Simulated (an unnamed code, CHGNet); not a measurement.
For layered GaS (P6₃/mmc, No. 194, 8 atoms in the cell; start mp-556742) in a stacking with the Ga atoms of all layers in line along c, unlike ambient β-GaS of the same space group, the machine-learned potential CHGNet 0.3.0 (trained on PBE and PBE+U data) gives:

```
Property               Result
-------------------  --------
lattice constant a    3.646 Å
lattice parameter c  15.799 Å
```

Q: What does LDA in the unnamed code (plane waves, PAW) give for the same quantities?

A: 
- lattice constant a: 3.540 Å (shrinks by 2.9 %)
- lattice parameter c: 15.112 Å (falls by 4.3 %)

Changes are worked out from the printed values.

Unless a cell is named, each level is at its own relaxed cell (CHGNet 0.3.0 22.74, LDA 20.50 Å³/atom).

Caveats: the relaxation could not lower the start's symmetry, so the cell can be a saddle point above a distorted one (CHGNet 0.3.0, LDA). The unnamed code's density-functional and Hartree–Fock values are scalar-relativistic unless marked +SOC, with PAW data made under PBE.

A start named mp-… is a Materials Project structure, which need not be a measured phase.

The unnamed code is an electronic-structure program.
